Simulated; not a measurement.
**YGe2 (model structure, started from the Al2Cu type, P4/mmm, No. 123, 3 atoms in the cell with the a and c below, run as a doubled cell of 6 atoms): properties by level of theory**

| level (code) | lattice parameter a (Å) | lattice parameter c (Å) | enthalpy of formation (eV/atom) |
|---|---|---|---|
| PBE | 3.982 | 4.462 | -0.494 |
| PBEsol | 3.914 | 4.417 | -0.541 |
| PBE-D3(BJ) | 3.925 | 4.427 | -0.535 |

The program's density-functional and Hartree–Fock values are scalar-relativistic unless marked +SOC, with PAW data made under PBE.

Static lattice: no zero-point or thermal effects.

A model structure was made by putting elements into a prototype or built by hand; it is no filed structure, need not be a known phase, and can be a saddle point held by its symmetry.

The program is an electronic-structure code.
